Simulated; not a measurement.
We consider CsCl-type NiAl, described by r²SCAN (plane waves, PAW).

Run with plane-wave cutoff 600 eV, 22×22×22 k mesh, Fermi–Dirac smearing of width 0.074 eV, no spin polarisation, scalar-relativistic PAW data made under PBE.

Computed at the level's own relaxed cell.

Hill averages of the elastic tensor: K = 176.3 GPa, G = 85.1 GPa. Volume 11.738 Å³/atom, mean atomic mass 42.837 u.

Work out the density, the sound velocities of a polycrystal and the elastic Debye temperature, and Pugh's ratio at this level.

ρ = 1.66054 × 42.837/11.738 = 6.060 g/cm³. v_l = √[(K + 4G/3)/ρ] = 6.915 km/s and v_t = √(G/ρ) = 3.747 km/s. The mean follows from 3/v_m³ = 1/v_l³ + 2/v_t³: v_m = 4.181 km/s. Θ_D = (ħ/k_B) v_m (6π²/V)^(1/3) = 76.38 K Å s/km × 4.181 × 1.7151 Å⁻¹ = 548 K, counting all atoms of the cell. K/G = 2.07, to be set beside Pugh's rough bound of 1.75 between brittle and ductile metals.

The program is a first-principles code.
